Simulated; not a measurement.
## Migration barriers: Pd vacancy in SnPd3 (Pm-3m), neutral cell

Defect migration in SnPd3 (Pm-3m): Pd vacancy, neutral cell. Method: PBE, PAW (plane waves to 420 eV).

Cell of 32 host sites held at the relaxed PBE lattice; a 2×2×2 k-point mesh shifted by half a step; Fermi-Dirac width 0.10 eV, spin-restricted; finite-size errors left in. Energies are static. Forms of the defect that were not tried may lie lower.

Barriers: single points on a 4×4×4 k-point mesh shifted by half a step at the bands' geometries (they differ from the bands' own by up to 0.10 eV, and are uncertain by about as much).

| Route | Start site over the lowest site run (eV) | Hop (Å) | Forward barrier (eV) | Backward barrier (eV) | Neighbours at the start | Neighbours at the saddle | Saddle order | Forward, on the band's own sampling (eV) |
|---|---|---|---|---|---|---|---|---|
| one Pd atom jumps into the vacancy from a nearby Pd site | 0.00 | 2.77 | 0.91 | 0.91 | 3 Pd at 2.84, 3 Pd at 2.87, Pd at 2.90; 2 Sn at 2.81, 2 Sn at 2.88 Å | 2 Pd at 2.69, 2 Pd at 3.00, 2 Pd at 3.27; 2 Sn at 2.59 Å | first order | 0.81 |

Paths come from nudged elastic bands with a climbing image.   A further band (one Sn neighbour of the other sublattice jumps into the vacancy and becomes an antisite, 2.19 Å) gave 0.98 eV forward on its own sampling, 0.98 eV above the lowest site run, but one of its ends is hardly a minimum (the way back has under 0.02 eV), so it is not taken as a result.
